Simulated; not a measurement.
Subject: the energy of the reaction as written. Reaction: 9 cell B + 13 cell C → cell A. A negative value means that the right-hand side lies lower.

Cell A: a stack of composition Pd52W9Se18 built on Pd (fcc, Fm-3m) (111), with 52 atoms on that crystal's sites, 79 atoms, hexagonal cell of 9.92 Å (85.3 Å²), symmetry P3 within 0.02 Å, 12.6 Å thick under 16 Å of vacuum, in-plane vectors held at the crystal's, which may strain the added film; planes from bottom to top: Pd13 × 4 | Se9 | W9 | Se9, its two faces unlike (dipole correction applied); spin state with PBE: run without spin, k-point mesh 4×4×1.
```xyz
79
Lattice="9.9236 0.0000 0.0000 -4.9618 8.5941 0.0000 0.0000 0.0000 28.4553" Properties=species:S:1:pos:R:3 pbc="T T T"
Pd     0.0000     0.0000     7.9293
Pd     1.5306     0.4420    10.2060
Pd     0.3818     1.5454    12.4397
Pd     0.0000     0.0000    14.6868
Pd    -0.7666     2.6437     7.9380
Pd     0.7617     3.0876    10.2143
Pd    -0.3876     4.1946    12.4648
Pd    -0.7356     2.6607    14.7467
Pd    -1.5270     5.2910     7.9441
Pd     0.0000     5.7294    10.2174
Pd    -1.1354     6.8325    12.4648
Pd    -1.5284     5.2998    14.7508
Pd    -2.2890     7.9362     7.9380
Pd    -0.7583     8.3751    10.2227
Pd     3.0660     0.8687    12.4704
Pd    -2.2898     7.9008    14.7467
Pd     1.9060     1.9849     7.9400
Pd     3.4374     2.4229    10.2306
Pd     2.2819     3.5089    12.4754
Pd     1.9139     1.9425    14.7435
Pd     1.1432     4.6262     7.9441
Pd     2.6704     5.0632    10.2227
Pd     1.5230     6.1611    12.4648
Pd     1.1363     4.6206    14.7508
Pd     0.3838     7.2711     7.9441
Pd     1.9071     7.7100    10.2143
Pd     5.7438     0.2217    12.4754
Pd     0.3921     7.2679    14.7508
Pd     4.5801     1.3227     7.9507
Pd     6.1067     1.7654    10.2306
Pd     4.9618     2.8647    12.4910
Pd     4.6010     1.3052    14.7529
Pd     3.8173     3.9663     7.9507
Pd     5.3414     4.4058    10.2306
Pd     4.1812     5.5046    12.4704
Pd     3.7917     3.9569    14.7529
Pd     3.0556     6.6083     7.9380
Pd     4.5793     7.0476    10.2060
Pd     3.4326     8.1521    12.4397
Pd     3.0254     6.6267    14.7467
Pd     7.2517     0.6582     7.9400
Pd     8.7756     1.1045    10.2060
Pd     7.6383     2.2208    12.4704
Pd     7.2845     0.6862    14.7435
Pd     6.4881     3.3051     7.9507
Pd    -1.9121     3.7499    10.2227
Pd     6.8597     4.8634    12.4754
Pd     6.4928     3.3320    14.7529
Pd     5.7278     5.9511     7.9400
Pd    -2.6687     6.3907    10.2143
Pd    -3.8143     7.4908    12.4397
Pd     5.6871     5.9654    14.7435
W      0.0000     0.0000    18.8097
Se     1.6427     0.9540    20.4997
Se     1.6650     0.9710    17.1350
W     -1.6479     2.8596    18.8354
Se     0.0002     3.8233    20.5080
Se     0.0096     3.8223    17.1239
W     -3.3011     5.7312    18.8330
Se    -1.6509     6.6823    20.5080
Se    -1.6564     6.6747    17.1239
W      3.3005    -0.0027    18.8354
Se     4.9582     0.9428    20.5170
Se     4.9453     0.9657    17.1798
W      1.6490     2.8697    18.8330
Se     3.2992     3.8288    20.5170
Se     3.3255     3.8285    17.1798
W      0.0000     5.7294    18.8293
Se     1.6506     6.6827    20.5080
Se     1.6468     6.6913    17.1239
W      6.6139    -0.0068    18.8330
Se     8.2761     0.9456    20.4997
Se     8.2502     0.9564    17.1350
W      4.9618     2.8647    18.8603
Se     6.6281     3.8226    20.5170
Se     6.6146     3.7999    17.1798
W      3.3093     5.7372    18.8354
Se     4.9667     6.6945    20.4997
Se     4.9703     6.6667    17.1350
```

Cell B: a layer of WSe2 (P6₃/mmc), 3 atoms, hexagonal cell of 3.28 Å (9.3 Å²), symmetry P-6m2 within 0.02 Å, 3.4 Å thick under 16 Å of vacuum, in-plane vectors held at the crystal's; planes from bottom to top: Se | W | Se; all atoms within 0.5 Å of the crystal's sites, in a cell too small to show a reconstruction; spin state with PBE: run without spin, k-point mesh 10×10×1.
```xyz
3
Lattice="3.2790 0.0000 0.0000 -1.6395 2.8397 0.0000 0.0000 0.0000 19.1609" Properties=species:S:1:pos:R:3 pbc="T T T"
W      0.0000     0.0000     9.5804
Se     1.6395     0.9466    11.2675
Se     1.6395     0.9466     7.8934
```

Cell C: a slab of Pd (fcc, Fm-3m) cut along (111), 4 atoms, hexagonal cell of 2.75 Å (6.6 Å²), symmetry P-3m1 within 0.02 Å, 6.8 Å thick under 16 Å of vacuum, in-plane vectors held at the crystal's; planes from bottom to top: Pd × 4; all atoms within 0.5 Å of the crystal's sites, in a cell too small to show a reconstruction; spin state with PBE: run without spin, k-point mesh 19×19×1.
```
CELL_PARAMETERS angstrom
      2.75232     0.00000     0.00000
     -1.37616     2.38358     0.00000
      0.00000     0.00000    22.74179
ATOMIC_POSITIONS crystal
  Pd 0.00000 0.00000 0.35078
  Pd 0.66667 0.33333 0.45070
  Pd 0.33333 0.66667 0.54930
  Pd 0.00000 0.00000 0.64922
```

All numbers come from an electronic-structure code, plane waves with PAW, the program's default PAW set, cutoff 420 eV, 500 eV for r2SCAN. The structures are at rest with PBE+D3(BJ), within the held lattices; other levels are single points on them. Neutral cells; Fermi-Dirac smearing of at most 0.10 eV in the solids, energies taken to zero width. The lattices are those relaxed with PBE+D3(BJ) or held as stated, so at other levels the solids can be strained, which adds to the spread. Larger cells are relaxed from a start prepared with the learned potential CHGNet, on a coarser mesh till forces fall under 0.03 eV/Å, which some starts already meet. A dispersion term (D3(BJ), or D4 for r2SCAN) was computed beside these levels and is taken off wherever the name lacks it. Nuclei at rest; no vibrational terms. The structures are the rest points that the relaxations reached, not proven lowest. The runs are scalar-relativistic, without spin-orbit coupling. The d electrons get no Hubbard U. No correction for cell size. The cells' k-point meshes differ in density, so the last digit is unsettled. Cell A has symmetry P3 within 0.02 Å and got no random move, so less symmetric positions, which may lie lower, weren't tried.

Q: Estimate the value that r2SCAN returns for this input.

A: -3.53 eV, for 9 cell B + 13 cell C → cell A.

Q: What do the other levels give, and how wide is the spread?

A: 
| Method | value (eV) | less r2SCAN |
|---|---|---|
| PBE | -2.20 | 1.33 |
| PBE+D3(BJ) | -8.24 | -4.71 |
| r2SCAN+D4 | -5.48 | -1.95 |

The levels shown span 6.04 eV, from PBE+D3(BJ) (-8.24) to PBE (-2.20).
